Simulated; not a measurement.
Starting structure for the (221) surface of rock-salt HfC in its 1x1 cell (cut with top plane C + Hf, bottom plane C + Hf), outermost plane spacing 0.78 Å in the ideal cut.

```xyz
28
Lattice="3.2889 0.0000 0.0000 0.0000 9.8668 0.0000 0.0000 0.0000 26.5000" Properties=species:S:1:pos:R:3 pbc="T T T"
C      0.0000     2.1926     8.2111
Hf     1.6445     7.1261     8.2111
C      1.6445     9.3187     8.9863
Hf     0.0000     4.3853     8.9863
C      0.0000     6.5779     9.7615
Hf     1.6445     1.6445     9.7615
C      1.6445     3.8371    10.5368
Hf     0.0000     8.7705    10.5368
C      0.0000     1.0963    11.3120
Hf     1.6445     6.0297    11.3120
C      1.6445     8.2224    12.0872
Hf     0.0000     3.2889    12.0872
C      0.0000     5.4816    12.8624
Hf     1.6445     0.5482    12.8624
C      1.6445     2.7408    13.6376
Hf     0.0000     7.6742    13.6376
C      0.0000     0.0000    14.4128
Hf     1.6445     4.9334    14.4128
C      1.6445     7.1261    15.1880
Hf     0.0000     2.1926    15.1880
C      0.0000     4.3853    15.9632
Hf     1.6445     9.3187    15.9632
C      1.6445     1.6445    16.7385
Hf     0.0000     6.5779    16.7385
C      0.0000     8.7705    17.5137
Hf     1.6445     3.8371    17.5137
C      1.6445     6.0297    18.2889
Hf     0.0000     1.0963    18.2889
```

Level of theory: PBE (plane waves to 420 eV, PAW).

Set-up: 28 atoms, C14Hf14, 10.1 Å thick at the start (thin: gaps and levels are the slab's own); mesh 11x4x1; 0.1 eV smearing; dipole correction on; all atoms relaxed; start symmetry kept, larger cells not searched; no spin, no spin-orbit, no U.

Which atoms move most when this structure relaxes, how far, and what energy is gained?

the energy falls by 2.78 eV. Moves over a fifth of the largest (Å, atoms counted from 1):

| atom | Δx | Δy | Δz |
|---|---|---|---|
| C1 | 0.00 | 0.19 | 0.18 |
| C27 | 0.00 | -0.19 | -0.18 |
| Hf2 | 0.00 | 0.18 | 0.17 |
| Hf28 | 0.00 | -0.18 | -0.17 |
| C3 | 0.00 | -0.13 | 0.13 |
| C25 | 0.00 | 0.13 | -0.13 |
| Hf6 | 0.00 | -0.06 | -0.16 |
| Hf24 | 0.00 | 0.06 | 0.16 |
| Hf4 | 0.00 | -0.06 | 0.14 |
| Hf26 | 0.00 | 0.06 | -0.14 |
| C5 | 0.00 | 0.03 | -0.13 |
| C23 | 0.00 | -0.03 | 0.13 |
| Hf8 | 0.00 | 0.05 | 0.05 |
| Hf22 | 0.00 | -0.05 | -0.05 |
| Hf10 | 0.00 | 0.00 | 0.06 |
| Hf20 | 0.00 | 0.00 | -0.06 |

Path of the relaxation:

| step | E − E_final (eV) | largest force component (eV/Å) |
|---|---|---|
| 1 | 2.780 | 2.280 |
| 2 | 0.475 | 0.819 |
| 3 | 0.395 | 1.445 |
| 4 | 0.051 | 0.557 |
| 5 | 0.003 | 0.087 |
| 6 | 0.001 | 0.068 |
| 7 | 0.000 | 0.005 |
